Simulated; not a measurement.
**Ir: energy against volume**

Ir (fcc, Fm-3m, 13.847 Å³/atom at rest, cube axes along x, y and z) under an equal strain ε along all three axes. LDA in a plane-wave DFT program (PAW, default set), 420 eV, 30×30×30 Γ-centred mesh, Fermi-Dirac smearing 0.10 eV; ions are relaxed within the symmetry of each cell.

Here V stands for volume and E for E less E0.

| volume (Å³/atom) | E less E0 (meV/atom) | pressure (GPa) |
|---|---|---|
| 12.638 | ? | ? |
| 13.032 | 66.67 | 28.49 |
| 13.233 | 36.43 | 20.52 |
| 13.435 | 15.60 | 13.13 |
| 13.640 | 3.62 | 6.31 |
| 13.847 | 0.00 | 0.00 |
| 14.055 | 4.25 | -5.82 |
| 14.266 | 15.90 | -11.18 |
| 14.479 | 34.51 | -16.12 |
| 14.694 | 59.66 | -20.65 |

Question: Fit E against V with the third-order Birch-Murnaghan form, a cubic in V^(-2/3), and predict the withheld value at V = 12.638.

Answer: With u = V^(-2/3) - 0.174, the rows have u = 0.006576, 0.004742, 0.002946, 0.001169, -0.000581, -0.002296, -0.003994, -0.005665, -0.007311. Least squares gives E = 0.320 + 1289.73·u + 1314056·u² + 3739550·u³. Residuals (row less fit): -0.019, 0.047, -0.020, -0.009, -0.014, 0.009, 0.008, 0.005, -0.007; standard error 0.026 (degrees of freedom: 5). Its minimum lies at u = -0.000492, so V0 = (0.173508)^(-3/2) = 13.84. There d²E/du² = 2617000, so B0 = (4/9) × 13.84^(-7/3) × 2617000 × 0.160218 = 405 GPa (the last factor turns the table's units into GPa). At the withheld row, u = 0.010310, so E = 0.320 + 1289.73 × 0.010310 + 1314056 × 0.010310² + 3739550 × 0.010310³ = 157.394 meV/atom. The calculation gives 157.58 meV/atom, 0.186 meV/atom above the prediction (0.1 % of the range of E in the table). The row lies outside the fitted rows, so this is an extrapolation. From the scatter of the fitted rows alone, a prediction at this place has a standard error of 0.126 meV/atom, so the miss is 1.5 times that.

In a metal these values are sensitive to mesh and smearing; energies are taken to zero smearing, stresses follow the free energy. Other structures, which can take over under pressure, weren't tried. Rows are the converged runs of the series near zero and its far end; series whose fitted rows scatter by over a few per cent of the range, as at a crossing or softening among them, aren't shown in this form.
